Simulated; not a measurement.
# Fermi-surface data of Au (R-3m)

```xyz
1
Lattice="0.0276 2.0568 2.0568 2.0568 0.0276 2.0568 2.0568 2.0568 0.0276" Properties=species:S:1:pos:R:3 pbc="T T T"
Au     0.0000     0.0000     0.0000
```

All values below come from PBEsol, rigid bands (plane waves, PAW, scalar-relativistic). Condition of this run: uniaxial stress along [111] of -1 GPa (compression positive) (the target, -0.33 GPa in every component of the stress tensor; the cell shown overshoots the shear, with -0.23 GPa on the diagonal and -0.50 GPa off it). Cell: cell and atoms relaxed with PBEsol, then loaded as said.

```json
{
  "density of states at the Fermi level": "0.284 states/(eV·cell), both spins",
  "bare Sommerfeld coefficient": "0.67 mJ/(mol of atoms·K²)",
  "drude_plasma_energy": "8.9 eV",
  "root-mean-square Fermi velocity": "1.4e6 m/s",
  "resistivity times τ": "6.2 ×10⁻²² Ω·m·s",
  "resistivity_times_mean_free_path": "8.4 ×10⁻¹⁶ Ω·m²"
}
```

A metal at this level (no band gap); rigid bands, thermally averaged at 300 K, both spins. Spin-orbit coupling is left out, which matters with elements this heavy. τ is one relaxation time for all states; the product of resistivity and mean free path takes one path for all states instead.
